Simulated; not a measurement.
Start from MoP (space group P-6m2, No. 187; a = 3.241 Å, c = 3.195 Å).

The other end (x = 1) is ZrP (space group P-6m2, No. 187; a hypothetical phase, not in the database extracts checked): 18.98 Å³/atom, gap zero; this end may not be an ambient phase.

All numbers come from PBE, PAW, 420 eV (no spin-orbit coupling).

Base values:

The shortest interatomic distance is 2.460 Å.

Perturbation: a fraction x = 0.667 of the Mo sites is given to Zr, ordered in a cell of 6 atoms (starting symmetry R32) and fully relaxed.

Starting cell:

```xyz
6
Lattice="-1.7238 -2.9857 3.3992 3.4476 0.0000 3.3992 -1.7238 2.9857 3.3992" Properties=species:S:1:pos:R:3 pbc="T T T"
Mo    -1.7238    -2.9857     3.3992
Zr     0.0000     0.0000     6.7985
Zr     0.0000     0.0000     3.3992
P      0.0000    -1.9905     5.0989
P     -1.7238     0.9952     5.0989
P      1.7238     0.9952     5.0989
```

### Question
Predict the new deviation of the volume from the linear.

### Answer
The deviation of the volume from the linear (Vegard-type) interpolation comes out as -1.4 %.

### Question
Estimate the effect on the mixing energy.

### Answer
The mixing energy amounts to +0.01 eV/atom (to 0.01 eV only: unlike meshes or grids) (against an end that may be hypothetical).

### Question
How does this affect the shortest interatomic distance?

### Answer
The shortest interatomic distance rises by 0.114 Å (2.460 Å → 2.575 Å).

These are small ordered cells, not random alloys; other orderings at the same x differ. No symmetry-breaking start was tried, so stability is untested. The final runs are not spin-polarised. An odd electron count without spin: Zr2MoP3, MoP and ZrP.
